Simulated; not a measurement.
BP (F-43m) under biaxial stress in (001) (compression positive): band gap by PBE with spin-orbit coupling, rigid bands (plane waves, PAW). The unloaded cell, whose axes the loads refer to:

```yaml
crystal:
  lattice:
    - [0.00000, 2.26008, 2.26008]
    - [2.26008, 0.00000, 2.26008]
    - [2.26008, 2.26008, 0.00000]
  atoms:
    - { symbol: B, position: [0.00000, 0.00000, 0.00000] }
    - { symbol: P, position: [0.25000, 0.25000, 0.25000] }
```

```tsv
biaxial stress in (001) (compression positive) (GPa)	volume per atom (Å³)	band gap (eV)
-16	12.40	0.32
-12	12.16	0.56
-8	11.94	0.79
-4	11.73	1.01
0	11.54	1.21
12	11.05	?
```

### Question
Fit a straight line to band gap against the load over the rows given, and predict the row at 12 GPa.

### Answer
The means are x̄ = -8.000 GPa and ȳ = 0.7780; Σ(x − x̄)(y − ȳ) = 8.920 and Σ(x − x̄)² = 160.0, so the slope is 55.7 meV per GPa, and the rows given lie within 14 meV of the line. At 12 GPa the line gives 1.89 eV; the calculation gives 0.83 eV, less than half of that, so the trend bends or changes character over this range.

 Stresses and pressures are the targets of the relaxation. Gaps are resolved to about 0.01 eV. The structure type is held at every load. Geometry: cell and atoms relaxed with PBEsol.
